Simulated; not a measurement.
The parent structure is BeS in the zinc blende structure (space group F-43m, No. 216).

```yaml
crystal:
  lattice:
    - [0.00000, 2.43784, 2.43784]
    - [2.43784, 0.00000, 2.43784]
    - [2.43784, 2.43784, 0.00000]
  atoms:
    - { symbol: S, position: [0.75000, 0.75000, 0.75000] }
    - { symbol: Be, position: [0.00000, 0.00000, 0.00000] }
```

Cartesian axes are those of the cell as printed.

Computed with PBE (PAW, no SOC), earlier PAW set.

Perturbation: uniaxial strain ε_yy = −2.55 %, all other strain components held at zero, atoms relaxed at fixed cell.

Question: Predict the stress tensor and what it implies for the stiffness.

Answer: Stress of the strained cell less that of the base (GPa, compression positive):
```
   1.71    0.00    0.00
   0.00    4.12    0.00
   0.00    0.00    1.71
```

Then −Δσ_ii/ε with ε = -0.0255 gives secant stiffness values (nonlinear terms included at this strain): C22 ≈ 162 GPa, C12 ≈ 67 GPa and C23 ≈ 67 GPa.

As a check, the harmonic strain energy −½ V₀ Δσ:ε is 4.8 meV/atom; the computed energy rise is 4.7 meV/atom.

Stability against distortions was not tested.
